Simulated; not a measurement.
```yaml
crystal:
  lattice:
    - [8.42950, 0.00000, 0.00000]
    - [0.00000, 4.21475, 0.00000]
    - [0.00000, 0.00000, 35.50493]
  atoms:
    - { symbol: Cd, position: [0.00000, 0.00000, 0.99909] }
    - { symbol: In, position: [0.50000, 0.00000, 0.00431] }
    - { symbol: P, position: [0.24517, 0.00000, 0.04110] }
    - { symbol: P, position: [0.75483, 0.00000, 0.04110] }
    - { symbol: In, position: [0.25248, 0.50000, 0.08304] }
    - { symbol: In, position: [0.74752, 0.50000, 0.08304] }
    - { symbol: P, position: [0.00000, 0.50000, 0.12437] }
    - { symbol: P, position: [0.50000, 0.50000, 0.12556] }
    - { symbol: In, position: [0.00000, 0.00000, 0.16643] }
    - { symbol: In, position: [0.50000, 0.00000, 0.16731] }
    - { symbol: P, position: [0.24889, 0.00000, 0.20877] }
    - { symbol: P, position: [0.75111, 0.00000, 0.20877] }
    - { symbol: In, position: [0.24903, 0.50000, 0.25070] }
    - { symbol: In, position: [0.75097, 0.50000, 0.25070] }
    - { symbol: P, position: [0.00000, 0.50000, 0.29293] }
    - { symbol: P, position: [0.50000, 0.50000, 0.29225] }
    - { symbol: In, position: [0.00000, 0.00000, 0.33493] }
    - { symbol: In, position: [0.50000, 0.00000, 0.33415] }
    - { symbol: P, position: [0.25178, 0.00000, 0.37641] }
    - { symbol: P, position: [0.74822, 0.00000, 0.37641] }
    - { symbol: In, position: [0.24271, 0.50000, 0.41832] }
    - { symbol: In, position: [0.75729, 0.50000, 0.41832] }
    - { symbol: P, position: [0.00000, 0.50000, 0.46067] }
    - { symbol: P, position: [0.50000, 0.50000, 0.45992] }
    - { symbol: Cd, position: [0.00000, 0.00000, 0.49858] }
    - { symbol: In, position: [0.50000, 0.00000, 0.50064] }
    - { symbol: S, position: [0.25535, 0.00000, 0.54372] }
    - { symbol: S, position: [0.74465, 0.00000, 0.54372] }
    - { symbol: Cd, position: [0.25447, 0.50000, 0.58515] }
    - { symbol: Cd, position: [0.74553, 0.50000, 0.58515] }
    - { symbol: S, position: [0.00000, 0.50000, 0.62531] }
    - { symbol: S, position: [0.50000, 0.50000, 0.62779] }
    - { symbol: Cd, position: [0.00000, 0.00000, 0.66695] }
    - { symbol: Cd, position: [0.50000, 0.00000, 0.66901] }
    - { symbol: S, position: [0.24727, 0.00000, 0.70933] }
    - { symbol: S, position: [0.75273, 0.00000, 0.70933] }
    - { symbol: Cd, position: [0.24746, 0.50000, 0.75076] }
    - { symbol: Cd, position: [0.75254, 0.50000, 0.75076] }
    - { symbol: S, position: [0.00000, 0.50000, 0.79296] }
    - { symbol: S, position: [0.50000, 0.50000, 0.79125] }
    - { symbol: Cd, position: [0.00000, 0.00000, 0.83454] }
    - { symbol: Cd, position: [0.50000, 0.00000, 0.83255] }
    - { symbol: S, position: [0.25363, 0.00000, 0.87489] }
    - { symbol: S, position: [0.74637, 0.00000, 0.87489] }
    - { symbol: Cd, position: [0.24803, 0.50000, 0.91632] }
    - { symbol: Cd, position: [0.75197, 0.50000, 0.91632] }
    - { symbol: S, position: [0.00000, 0.50000, 0.95634] }
    - { symbol: S, position: [0.50000, 0.50000, 0.95942] }
```

These are PBE (plane waves to 420 eV, PAW) values and carry that method's errors. Scalar-relativistic, without spin–orbit coupling; PBE gaps are too small against experiment. Its k-point mesh 3×6×1, Fermi–Dirac width 0.01 eV.

Problem. This cell holds two materials in layers. Name them, and give its gap.

Solution. A (001) superlattice of 6 double layers of InP and 6 of CdS (both in the zinc blende type), in-plane lattice that of InP; at each interface one plane holds the two cations half and half, in a 2x1 pattern; the cell holds Cd12In12P12S12 (CdS held in this type, which need not be the stable form).
- strain of bulk CdS held on this lattice, in plane and along the normal = +0.59 %, then -0.80 %
- PBE gap of the superlattice over the mesh and listed points off it = 0.09 eV
